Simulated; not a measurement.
Band offsets of GaAs less AlAs at a (001) junction, both in the zinc blende type on the lattice of Ge, plain interfaces, from a 11/7 superlattice relaxed at PBE. Every level ran on that geometry; hybrids on coarser meshes.

Methods: PBE (plane waves to 420 eV, PAW); HSE06 (plane waves to 420 eV, PAW); HSE06 with spin-orbit coupling (plane waves to 420 eV, PAW). Geometries and values that name no level are of the first. Values not marked SOC have no spin–orbit coupling; PBE gaps are too small against experiment. Its k-point mesh 8×8×1, Fermi–Dirac width 0.01 eV. HSE06 ran on meshes of its own (5×5×4, 4×4×1, 4×4×3); its edges and gaps are taken over the mesh and over extra points off it, mostly where PBE has its edges.

```csv
level,valence offset (eV),conduction offset (eV),alignment
PBE,+0.44,-0.89,type I
"HSE06 edges, PBE line-up",(withheld),(withheld),(withheld)
HSE06,(withheld),(withheld),–
HSE06+SOC,(withheld),(withheld),(withheld)
```

**Question.** Some entries are withheld; supply them.

**Answer.** 
- HSE06 edges, PBE line-up, valence offset (eV): +0.49
- HSE06 edges, PBE line-up, conduction offset (eV): -0.63
- HSE06 edges, PBE line-up, alignment: type I
- HSE06, valence offset (eV): +0.50
- HSE06, conduction offset (eV): -0.62
- HSE06+SOC, valence offset (eV): +0.52
- HSE06+SOC, conduction offset (eV): -0.61
- HSE06+SOC, alignment: type I

Against the last row, PBE's valence offset differs by -0.08 eV and its conduction offset by -0.28 eV (PBE less that row).
